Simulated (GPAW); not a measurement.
# Convergence test for AlCr6Si (Pm-3, 8 atoms in the cell)

```yaml
crystal:
  lattice:
    - [4.43801, 0.00000, 0.00000]
    - [0.00000, 4.43801, 0.00000]
    - [0.00000, 0.00000, 4.43801]
  atoms:
    - { symbol: Al, position: [0.50000, 0.50000, 0.50000] }
    - { symbol: Cr, position: [0.00000, 0.50000, 0.75452] }
    - { symbol: Cr, position: [0.00000, 0.50000, 0.24548] }
    - { symbol: Cr, position: [0.75452, 0.00000, 0.50000] }
    - { symbol: Cr, position: [0.24548, 0.00000, 0.50000] }
    - { symbol: Cr, position: [0.50000, 0.75452, 0.00000] }
    - { symbol: Cr, position: [0.50000, 0.24548, 0.00000] }
    - { symbol: Si, position: [0.00000, 0.00000, 0.00000] }
```

Computed with LDA (Perdew-Wang 92), GPAW PAW datasets LDA (gpaw-data 1.0.1) (plane waves; GPAW).

The starting cell comes from a database of computed structures (which also holds hypothetical and non-ambient phases and stackings), without a prior relaxation at this level. Its lattice was rescaled by a random factor within 2.5 % of one. Spin polarisation is off. In the base run, with a pressure of about 4 GPa the cell is away from its equilibrium volume at this level.

Held fixed: mode = pw; ecut = 800 eV; xc = LDA; mesh shift (steps) = 0 0 0; occupations.name = methfessel-paxton; occupations.width = 0.1 eV; occupations.order = 0; nbands = -12; convergence.density = 1e-05 e/electron; convergence.energy = 1e-05 eV/electron; symmetry.symmorphic = false; symmetry.tolerance = 0.0005; maxiter = 100.

ΔF is the free energy per atom less that of the last row (7 7 7).

The series runs over kpts = 1 1 1; 2 2 2; 3 3 3; 4 4 4; 5 5 5; 6 6 6; 7 7 7.

From which setting on does the largest force stay within 0.02 eV/Å of the last one?

From kpts = 6 6 6 on; the one before it is off by 0.032 eV/Å. Only the last setting checks this, so the series should go further.

From which setting on does the energy stay within 2 meV/atom of the last one?

From kpts = 5 5 5 on; the one before it is off by 4.8 meV/atom.

| kpts | ΔF (meV/atom) | pressure (GPa) | largest force (eV/Å) | k-points | plane waves |
|---|---|---|---|---|---|
| 1 1 1 | -576.6 | -13.87 | 0.118 | 1 | 2229 |
| 2 2 2 | 64.4 | 5.50 | 0.152 | 4 | 4632 |
| 3 3 3 | -6.8 | 3.11 | 0.174 | 4 | 4500 |
| 4 4 4 | 4.8 | 4.18 | 0.163 | 11 | 4632 |
| 5 5 5 | -1.18 | 3.66 | 0.112 | 11 | 4505 |
| 6 6 6 | 1.09 | 3.96 | 0.074 | 24 | 4632 |
| 7 7 7 | 0.00 | 3.80 | 0.080 | 24 | 4521 |
